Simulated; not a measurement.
A relaxation of the atoms of BiOF (P4/nmm, lowered to P4mm at the start by moving one Bi atom; 6 atoms in the cell) with the program.

Level of theory: LDA (PW92), default PAW files made with PBE (plane waves).

The change in words: one atom moved by 0.15 angstrom; relax: default → atoms; relax.f_tol: default → 0.02 eV/Å. Reference geometry:
```yaml
crystal:
  lattice:
    - [3.75468, 0.00000, 0.00000]
    - [0.00000, 3.75468, 0.00000]
    - [0.00000, 0.00000, 6.21254]
  atoms:
    - { symbol: Bi, position: [0.00000, 0.50000, 0.79044] }
    - { symbol: Bi, position: [0.50000, 0.00000, 0.20956] }
    - { symbol: O, position: [0.00000, 0.00000, 0.00000] }
    - { symbol: O, position: [0.50000, 0.50000, 0.00000] }
    - { symbol: F, position: [0.50000, 0.00000, 0.65019] }
    - { symbol: F, position: [0.00000, 0.50000, 0.34981] }
```

Reference input (self-consistent single point, DFT, LDA (PW92), plane waves, default PAW files made with PBE): basis.ecutwfc = 420 eV; kpoints.mp_grid.grid = 7 7 4; hamiltonian.xc = lda; hamiltonian.pseudopotentials = {kind: paw} (the program's default PAW files); scf.occupations.method = fixed. This run's input differs from it in these lines:

```diff
@@ -6,3 +6,3 @@
   atoms:
-    - { symbol: Bi, position_ang: [0.000000, 1.877340, 4.910639] }
+    - { symbol: Bi, position_ang: [0.000000, 1.877340, 5.060640] }
     - { symbol: Bi, position_ang: [1.877340, 0.000000, 1.301899] }
@@ -24,2 +24,4 @@
     method: fixed
+relax:
+  f_tol: 0.02
 output:
```

Output (repeated stretches shortened):

```
   [... SCF lines of the steps left out ...]
relax step   1: F+E_penalty+E_count = -26869.97777182 eV  Δ(F+E_penalty+E_count) = +0.000e0 eV  max|allowed force component| = 2.294e0 eV/Å  Δτ_max = 0.0000 Å  (6 SCF iters, dr2 threshold 1.00e-5 eV, accepted)
relax step   2: F+E_penalty+E_count = -26869.92608810 eV  Δ(F+E_penalty+E_count) = +5.168e-2 eV  max|allowed force component| = 1.746e0 eV/Å  Δτ_max = 0.1950 Å  (7 SCF iters, dr2 threshold 1.00e-4 eV, rejected (line search))
relax step   3: F+E_penalty+E_count = -26870.11181494 eV  Δ(F+E_penalty+E_count) = -1.340e-1 eV  max|allowed force component| = 3.249e-1 eV/Å  Δτ_max = 0.0613 Å  (9 SCF iters, accepted)
relax step   4: F+E_penalty+E_count = -26870.12551009 eV  Δ(F+E_penalty+E_count) = -1.370e-2 eV  max|allowed force component| = 1.443e-2 eV/Å  Δτ_max = 0.0589 Å  (6 SCF iters, dr2 threshold 6.60e-6 eV, accepted)
relax step   5: F+E_penalty+E_count = -26870.12551025 eV  Δ(F+E_penalty+E_count) = -1.580e-7 eV  max|allowed force component| = 1.451e-2 eV/Å  Δτ_max = 0.0000 Å  (4 SCF iters, accepted)
the relaxation is at rest under the 8 symmetry operations that the run kept from its start: a minimum is not shown …
Stability not checked: this state was not tested for a lower state beside it, because too few of the mixer's solves of this state at the end of the SCF gave a …
Free energy (F): -26870.125510 eV
Internal energy: -26870.125510 eV  (E = F + TS)
E sigma→0 (E₀):  -26870.125510 eV
Fermi energy:    8.373465 eV
--- Forces (eV/Å), atoms counted from 1 ---
  atom   1  Bi     0.00000000     0.00000000    -0.00957775
  atom   2  Bi    -0.00000000     0.00000000     0.01448075
   [... lines left out ...]
    - { symbol: Bi, position: [0.5000000000000002, 0.0, 0.2112728333499918] }
    - { symbol: O, position: [1.3112058605100494e-33, 0.0, 0.00431446638064427] }
    - { symbol: O, position: [0.5000000000000002, 0.5000000000000002, 0.00431446638064427] }
    - { symbol: F, position: [0.5000000000000002, 0.0, 0.657129674803235] }
    - { symbol: F, position: [-3.2026764172360376e-33, 0.5000000000000002, 0.3495213334129402] }
```

The run converged. 

Summary of the result:
| Item | Result |
|---|---|
| Free energy E − TS (on the zero of these files) | -26870.1255 eV |
| Top of the valence band (on the code's own zero) | 8.37 eV |
| Gap on the k-point mesh | 2.99 eV |
| Pressure | -5.28 GPa |
| Largest force (vector length) | 0.014 eV/Å |
| Relaxation steps | 5 |

The starting cell comes from a database of computed structures (which also holds hypothetical and non-ambient phases and stackings), without a prior relaxation at this level. Its lattice was rescaled by up to half a per cent. For this run, on top of that: one atom moved by 0.15 angstrom. Spin-orbit coupling is off. The relaxation keeps the symmetry of its start, so its end need not be a minimum. The program's pressure includes its estimate of the finite-basis (Pulay) stress. Without the estimate this run gives -6.10 GPa.

Cost on one core of a shared machine: roughly 50 s.

Keys are those of the program.
